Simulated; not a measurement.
## Response to strain in ZrC

Start from ZrC in the rock salt structure (space group Fm-3m, No. 225; relaxed with 0.1 eV smearing).

```
CELL_PARAMETERS angstrom
      0.00000     2.35441     2.35441
      2.35441     0.00000     2.35441
      2.35441     2.35441     0.00000
ATOMIC_POSITIONS crystal
  Zr 0.00000 0.00000 0.00000
  C  0.50000 0.50000 0.50000
```

Cartesian axes are those of the cell as printed.

Strains are applied to the cell and any free atomic positions relax.

Level of theory: PBE/PAW, no spin-orbit coupling.

Notes on the quantities. energy relative to the base: free energy F.

| uniaxial strain ε_zz (%) | energy relative to the base (meV/atom) |
|---|---|
| -3 | 18.8 |
| -2.5 | 12.8 |
| -2 | ? |
| -1.5 | 4.5 |
| -1 | 1.9 |
| -0.5 | 0.5 |
| 0 | 0.0 |

### Question
Fit ΔE = Aε² + Bε³ (ε in %) to the rows shown and predict the withheld row.

### Answer
Least squares on the printed values gives A = 1.87 and B = -0.072 meV/atom (largest residual 0.0 meV/atom); this predicts 8.1 meV/atom, and the run gives 8.1 meV/atom, in agreement.

No phonon test of stability was made. All final runs are without spin polarisation.
